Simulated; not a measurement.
**TiPt3: response to strain**

The reference is TiPt₃ in the Cu3Au type structure (space group Pm-3m, No. 221; relaxed with 0.1 eV smearing).

```
TiPt3
1.0
    3.94819     0.00000     0.00000
    0.00000     3.94819     0.00000
    0.00000     0.00000     3.94819
Ti Pt
1 3
Cartesian
  0.00000   0.00000   0.00000
  0.00000   1.97409   1.97409
  1.97409   0.00000   1.97409
  1.97409   1.97409   0.00000
```

Cartesian axes are those of the cell as printed.

Strains are applied to the cell and any free atomic positions relax; under biaxial strain the out-of-plane vector relaxes too.

All numbers come from PBE, no spin-orbit coupling.

Notes on the quantities. energy relative to the base: free energy F.

| biaxial strain, plane normal [111], relaxed out of plane (%) | energy relative to the base (meV/atom) |
|---|---|
| -2.5 | 30.6 |
| -2 | 19.2 |
| -1.5 | 10.6 |
| -1 | 4.6 |
| -0.5 | ? |
| 0 | 0.0 |

Task: Fit ΔE = Aε² + Bε³ (ε in %) to the rows shown and predict the withheld row.

Result: Least squares on the printed values gives A = 4.42 and B = -0.19 meV/atom (largest residual 0.0 meV/atom); this predicts 1.1 meV/atom, and the run gives 1.1 meV/atom, in agreement.

Stability against distortions was not tested. All final runs are without spin polarisation.
